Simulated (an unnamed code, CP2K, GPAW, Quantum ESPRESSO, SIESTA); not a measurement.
# Ba3Te (I4/mmm, 4 atoms in the cell) computed with different codes at matched settings

Self-consistent single point.

```
Ba3Te
1.0
   -2.63485     2.63485     6.59543
    2.63485    -2.63485     6.59543
    2.63485     2.63485    -6.59543
Ba Te
3 1
Direct
  0.75000   0.25000   0.50000
  0.25000   0.75000   0.50000
  0.50000   0.50000   0.00000
  0.00000   0.00000   0.00000
```

All programs got the same cell, k-point mesh and kind of occupations (in the unnamed code's words: kpoints.mp_grid.grid = 6 6 6; scf.occupations.method = gaussian; scf.occupations.width = 0.02 Ry); potentials, basis and cutoffs are each program's usual ones.

```csv
code,model,pressure (GPa),k-points,cutoff
CP2K,"PBEsol, GPW, TZVP-MOLOPT-SR-GTH basis, GTH-PBE potentials (GTH_POTENTIALS)",-0.58,216,grid 500 Ry
SIESTA,"GGA PBEsol, numerical atomic orbitals DZP, PseudoDojo PBEsol standard norm-conserving potentials (rewritten from UPF to PSML)",8.75,132,grid 350 Ry
Quantum ESPRESSO,"PBEsol, GBRV 1.5 ultrasoft (PBESOL) pseudopotentials",-1.14,30,40 Ry
unnamed code,"PBEsol, PAW files made with PBE",-1.17,30,30.9 Ry
GPAW,"PBEsol, GPAW PAW datasets PBEsol (made by gpaw-setup)",-0.98,30,600 eV
```

No clean gap comes from CP2K, SIESTA, Quantum ESPRESSO, the unnamed code and GPAW: levels at the Fermi energy touch, overlap or are partly filled at this smearing.

The spread over the programs that give each value: pressure within 9.92 GPa.

The starting cell comes from a database of computed structures (which also holds hypothetical and non-ambient phases and stackings), without a prior relaxation at this level. Its lattice was rescaled by a random factor within 2.5 % of one. On the unnamed code's run: Spin-orbit coupling is off. The run gives no clean gap (levels at the Fermi energy touch, overlap or are partly filled at this smearing), which alone does not show that the compound is a metal.

Problem. Why do the programs differ, and what cannot be compared?

Solution. Differences of this kind can come from the potentials, where these differ, and from what each basis and cutoff leave unconverged. The valence holds different numbers of electrons (CP2K 36, SIESTA 46, Quantum ESPRESSO 36, the unnamed code 46, GPAW 36). The zero of total energies and Fermi levels follows the potentials and each program's conventions, so they are not compared here. CP2K and SIESTA use small atom-centred bases, whose incompleteness enters pressures, forces and empty levels differently from a plane-wave cutoff. The unnamed code's pressure is given at a fixed set of plane waves, as the other plane-wave codes print theirs. The unnamed code's smearing width was typed in Ry to four decimals, and is practically equal to the others here. The programs reduce the same mesh by symmetry to different extents, which changes the work and not the result. In the pressure, SIESTA (by 9.89) lies more than 1 GPa from the median of the plane-wave programs. These agree closely with each other despite different potentials, so SIESTA's value should not be taken as the crystal's pressure; its small DZP basis is the likely cause.

Left out of this page: ABINIT (stopped by limits of time or memory); Elk and FLEUR (not drawn, or without a comparable value).

Keys are those of the unnamed code.
